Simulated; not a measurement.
Substrate model: beta-cristobalite SiO2(111) with single silanols, 2x2 cell, lowest Si atoms H-capped and held; cell 10.3 x 10.3 Å at 60°; in-plane lattice constant set by hand; about 7 Å thick over the host's atoms, 24 atoms held. Computed with PBE-D3(BJ) (plane waves to 420 eV, PAW). Sampling: 1x1x1 k points. The slab states were run without spin polarisation. No Hubbard U. Results hold for this slab, coverage and mesh. No zero-point or entropy terms are included. Each state was relaxed from one prepared geometry.

One MoF6 a cell is brought to beta-cristobalite SiO2(111) with single silanols. Relaxed result near the molecule:

```
atom     x (Å)   y (Å)   z (Å)
------  ------  ------  ------
O(48)   10.008  -0.369   9.171
H(49)    9.982   0.362   9.806
O(50)    7.703   4.212   9.219
H(51)    6.992   3.761   9.694
O(52)   12.875   4.117   9.187
H(53)   13.090   4.837   9.796
Mo(a0)  10.179   3.572  11.939
F(a1)    8.337   3.462  11.945
F(a2)   12.021   3.663  12.007
F(a3)   10.242   2.430  10.481
F(a4)   10.081   4.672  13.416
F(a5)   10.256   2.094  13.047
F(a6)   10.152   5.034  10.830
```

### Question
What is the adsorption energy against the free MoF6 and the slab before, and how much of it is dispersion?

### Answer
-0.31 eV (negative: bound); the D3 term gives -0.24 eV of it. Its closest contacts to the rest of the cell: F(a3)...H(49) 2.19 Å, F(a1)...H(51) 2.64 Å, F(a2)...H(53) 2.72 Å.

The cristobalite slab is an idealised model of a hydroxylated silica surface, not a relaxed bulk phase.
